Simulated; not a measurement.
Bond-angle distributions (per cent of the angles at each element, bins of 10°) of a relaxed model of amorphous Si₁₆O₂₄C₁₂H₃₂ at 1.22 g/cm³. The numbers are results of PBE, scalar-relativistic without spin-orbit coupling (plane waves to 420 eV, PAW), not measurements.

Preparation: random packing, a CHGNet melt and quench, and a DFT relaxation. O atoms were pushed apart under 1.9 Å during the dynamics, to hinder bonds among them. The hot cell started wider than the set density and was brought back towards it in steps. It is the lowest in DFT energy of 2 quenches. It is a model cell: composition and starting density were chosen by hand, and all elements were melted together. No dispersion term was used. Its density started from a set value of 1.35 and ended at 1.22 g/cm³. Cooling (nominally 500 K/ps over its main leg) ran many orders faster than in experiment, which tends to leave more defects and strain. A cell of this size samples the disorder only roughly. Volume and shape were free in the relaxation.

Bonds are counted up to Si-Si 2.60 Å, Si-O 1.98 Å, Si-C 2.19 Å, Si-H 1.72 Å, O-O 1.58 Å, O-C 1.66 Å, O-H 1.22 Å, C-C 1.78 Å, C-H 1.32 Å, H-H 0.90 Å. Two cations that share two anions don't count as bonded, nor two that share one unless they lie closer than Si-Si 2.38 Å, Si-C 2.00 Å, C-C 1.63 Å.

```json
[
 {"angle (°)": "50-60", "at Si": "0", "at C": "0"},
 {"angle (°)": "60-70", "at Si": "1", "at C": "0"},
 {"angle (°)": "70-80", "at Si": "1", "at C": "0"},
 {"angle (°)": "80-90", "at Si": "2", "at C": "0"},
 {"angle (°)": "90-100", "at Si": "10", "at C": "6"},
 {"angle (°)": "100-110", "at Si": "43", "at C": "39"},
 {"angle (°)": "110-120", "at Si": "35", "at C": "33"},
 {"angle (°)": "120-130", "at Si": "3", "at C": "22"},
 {"angle (°)": "130-140", "at Si": "2", "at C": "0"},
 {"angle (°)": "140-150", "at Si": "0", "at C": "0"},
 {"angle (°)": "150-160", "at Si": "2", "at C": "0"},
 {"angle (°)": "160-170", "at Si": "0", "at C": "0"},
 {"angle (°)": "170-180", "at Si": "0", "at C": "0"}
]
```

They go with these counts of neighbours within the cut-offs, cation contacts included: Si mean 3.9, most often 4; C mean 3.5.
